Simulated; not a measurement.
Starting structure for a constructed model of the (110) surface of bcc Fe, ferromagnetic, a layer of Zn in place of the second plane (bottom of the slab: a bare face, its two planes held).

```yaml
crystal:
  lattice:
    - [2.45146, 0.00000, 0.00000]
    - [-0.81715, 2.31126, 0.00000]
    - [0.00000, 0.00000, 26.00000]
  atoms:
    - { symbol: Fe, position: [0.50000, 0.50000, 0.30985] }
    - { symbol: Fe, position: [0.00000, 0.00000, 0.38683] }
    - { symbol: Fe, position: [0.50000, 0.50000, 0.46382] }
    - { symbol: Fe, position: [0.00000, 0.00000, 0.54080] }
    - { symbol: Zn, position: [0.50000, 0.50000, 0.61548] }
    - { symbol: Fe, position: [0.00000, 0.00000, 0.69015] }
```

Calculation: PBE (plane waves to 420 eV, PAW).

Slab: 6 atoms, 9.9 Å thick at the start (thin: gaps and levels are the slab's own); k 16x16x1, smearing 0.1 eV, dipole-corrected; 2 atoms held, the rest relaxed; held to the start's symmetry, so lower structures may exist; spin-polarised, no spin-orbit, no U. Held atoms (counted from 1): 1, 2.

**Question.** Which atoms move most when this structure relaxes, how far, and what energy is gained?

**Answer.** the energy falls by 0.21 eV. The run ends with a moment of 11.8 μB a cell. It is one candidate, not shown to be the stable structure of the face. Moves over a fifth of the largest (Å, atoms counted from 1):

```csv
atom,Δx,Δy,Δz
Fe6,0.00,0.00,0.43
Zn5,0.00,0.00,0.21
```

Path of the relaxation:

```
step  E − E_final (eV)  largest force component (eV/Å)
----  ----------------  ------------------------------
1                0.210                           1.160
2                0.067                           0.602
3                0.003                           0.113
4                0.000                           0.026
5                0.000                           0.003
```
